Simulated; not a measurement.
Consider Al-vacancy pair (Al on one host Cu site, one Cu site vacant) in fcc Cu, neutral cell. The step: a nearby Cu atom hops onto the vacant site (Al-vacancy distance between ideal sites 2.57 → 3.63 Å); the atom moves 2.50 Å along (0.00, -0.48, 0.49) of the unit cell; the moving atom starts with neighbours 4 Cu at 2.54, Cu at 2.56, 3 Cu at 2.58, 2 Cu at 2.59, Cu at 2.60 Å and ends with Al at 2.58; 2 Cu at 2.54, 2 Cu at 2.55, Cu at 2.56, 2 Cu at 2.58, 3 Cu at 2.59 Å. DFT values are from the program (plane-wave PAW, 420 eV unless said) in a cell of 32 host sites, spin-restricted, static, with no finite-size correction. Forms of the defect that were not tried may lie lower. For the PBE band: the saddle point's order was not checked, and it lies on a symmetry element of the cell, where a band can be held.

| Level | Forward barrier (eV) | Cost of the band or of the saddle's single point |
|---|---|---|
| CHGNet universal potential (has no charge state), its own band | 0.55 | - |
| PBE, a 3×3×3 k-point mesh shifted by half a step, band relaxed | 0.71 | very roughly 80 core-minutes |
| PBE, a 5×5×5 k-point mesh shifted by half a step, same geometries | 0.70 | roughly 15 core-minutes |
| r2SCAN at 500 eV, a 3×3×3 k-point mesh shifted by half a step, same geometries | 0.70 | roughly 10 core-minutes |

The program is a quantum-chemistry and plane-wave code.
